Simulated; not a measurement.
The starting structures come from a database of crystals and need not be the phases stable at ambient conditions.

**Evanescent states of RbF (Fm-3m, rock salt, 2 atoms a cell, 22.3 Å³ an atom) along the normal of (110)**

All values below come from r2SCAN (plane waves, PAW).

The gap is the functional's own. No spin-orbit coupling. Mid-gap values are those at the computed energy nearest the middle.

Energies count from the valence-band top; κ is the least over a 8×6 mesh across the current.

| E (eV) | κ (1/Å) | where |
|---|---|---|
| 0.14 | 0.269 | off Γ |
| 0.43 | 0.378 | Γ |
| 0.72 | 0.433 | Γ |
| 1.01 | 0.468 | Γ |
| 1.30 | 0.491 | Γ |
| 1.59 | ___ | Γ |
| 1.89 | ___ | Γ |
| 2.17 | ___ | Γ |
| 2.46 | ___ | Γ |
| 2.75 | ___ | Γ |
| 3.04 | ___ | Γ |
| 3.33 | ___ | Γ |
| 3.62 | ___ | Γ |
| 3.92 | ___ | Γ |
| 4.21 | ___ | Γ |
| 4.50 | ___ | Γ |
| 4.79 | ___ | Γ |
| 5.08 | 0.370 | Γ |
| 5.37 | 0.333 | Γ |
| 5.66 | 0.286 | Γ |
| 5.95 | 0.226 | Γ |
| 6.24 | 0.132 | Γ |

What belongs in the gaps?


- 1.59, κ (1/Å): 0.506
- 1.89, κ (1/Å): 0.514
- 2.17, κ (1/Å): 0.518
- 2.46, κ (1/Å): 0.518
- 2.75, κ (1/Å): 0.515
- 3.04, κ (1/Å): 0.508
- 3.33, κ (1/Å): 0.498
- 3.62, κ (1/Å): 0.485
- 3.92, κ (1/Å): 0.470
- 4.21, κ (1/Å): 0.451
- 4.50, κ (1/Å): 0.428
- 4.79, κ (1/Å): 0.402
